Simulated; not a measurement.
Start from RbBr in the rock salt structure (space group Fm-3m, No. 225; a = 7.0177 Å). Axes: x, y, z lie along the cube axes.

Structures relaxed with PBE (PAW; 420 eV plane waves; no spin-orbit coupling).

Base:

Simulated powder pattern, Cu Kα, λ = 1.54184 Å (kinematic, ideal powder, no thermal factors, no anomalous dispersion; the 10 strongest lines at most, above 2 %, up to 2θ = 90°):

| 2θ (°) | I/Imax (%) | hkl |
|---|---|---|
| 25.38 | 100 | (200) |
| 36.20 | 78 | (220) |
| 44.73 | 28 | (222) |
| 52.13 | 13 | (400) |
| 58.85 | 37 | (420) |
| 65.12 | 27 | (422) |
| 76.84 | 8.4 | (440) |
| 82.47 | 18 | (442) |
| 88.02 | 12 | (620) |

After one change:

Simulated powder pattern, Cu Kα, λ = 1.54184 Å (kinematic, ideal powder, no thermal factors, no anomalous dispersion; the 10 strongest lines at most, above 2 %, up to 2θ = 90°):

| 2θ (°) | I/Imax (%) |
|---|---|
| 25.29 | 100 |
| 35.74 | 40 |
| 36.38 | 38 |
| 44.29 | 21 |
| 51.92 | 13 |
| 58.16 | 19 |
| 59.05 | 18 |
| 64.64 | 14 |
| 81.33 | 7.2 |
| 82.09 | 7.1 |

**Question.** Which change produced these results?
A) biaxial strain −1.67 %, plane normal [111], relaxed out of plane
B) biaxial strain +1.25 %, plane normal [111], relaxed out of plane
C) biaxial strain −0.83 %, plane normal [111], relaxed out of plane
D) biaxial strain +0.42 %, plane normal [111], relaxed out of plane

**Answer.** B, biaxial strain +1.25 %, plane normal [111], relaxed out of plane. Its volume per atom is 43.71 Å³ against 43.20 Å³, and its space group is R-3m (No. 166).

Stability against distortions was not tested.
